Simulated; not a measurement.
Surface energy of the (332) surface of bcc Li in its 1x1 cell, outermost plane spacing 0.73 Å in the ideal cut, worked from total energies, which count from the potentials' own zero.

All values below come from PBEsol, at the PBE geometry (plane waves to 420 eV, PAW).

Model: 15-atom slab, 10.3 Å thick at the start (thin: gaps and levels are the slab's own), 8x7x1 mesh, Fermi-Dirac 0.1 eV, dipole correction, single point; on the structure that PBE left under its start's symmetry; no spin, no spin-orbit, no U.

```tsv
quantity	value
slab, Li15	-3043.0513 eV
bulk cell, Li, on the slab's in-plane mesh	-202.9974 eV
area of one face	27.711 Å²
```

Q: What surface energy follows, as the mean over the slab's two faces?

A: the slab holds N = 15 bulk cells, so E(slab) − N·E(bulk) = 1.910 eV. Divided by 2A = 55.42 Å² this is 34.5 meV/Å², and with 1 eV/Å² = 16.02 J/m², γ = 0.55 J/m².
